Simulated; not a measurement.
The parent structure is Na in the bcc (W type) structure (space group Im-3m, No. 229).

```yaml
crystal:
  lattice:
    - [-2.11099, 2.11099, 2.11099]
    - [2.11099, -2.11099, 2.11099]
    - [2.11099, 2.11099, -2.11099]
  atoms:
    - { symbol: Na, position: [0.00000, 0.00000, 0.00000] }
```

The other end (x = 1) is H in the bcc (W type) structure (space group Im-3m, No. 229): 2.93 Å³/atom, gap zero. This atomic, metallic hydrogen is hypothetical at zero pressure and lies far above H₂ molecules in energy. Mixing energies here are taken against it and bcc Na, so a negative one doesn't mean that Na and H₂ gas would mix.

Method: DFT with r2SCAN, PAW potentials and a 500 eV plane-wave cutoff, no SOC.

Base values:

```
Item                             Value
-----------------------------  -------
Shortest interatomic distance  3.656 Å
```

Modification: a fraction x = 0.25 of the Na sites is given to H, ordered in a cell of 4 atoms (starting symmetry P4/mmm) and fully relaxed.

Starting cell:

```
Na3H
1.0
    0.00000    -3.86877     0.00000
    0.00000     0.00000    -3.86877
    7.73755     0.00000     0.00000
Na H
3 1
Direct
  0.00000   0.00000   0.00000
  0.50000   0.50000   0.75000
  0.00000   0.00000   0.50000
  0.50000   0.50000   0.25000
```

Q: Predict the new mixing energy and shortest interatomic distance.

A: The mixing energy amounts to -0.32 eV/atom (to 0.01 eV only: unlike meshes or grids); the shortest interatomic distance decreases by 0.949 Å to 2.708 Å.

These are small ordered cells, not random alloys; other orderings at the same x differ. Each relaxation kept the symmetry of its starting cell; stability was not tested.
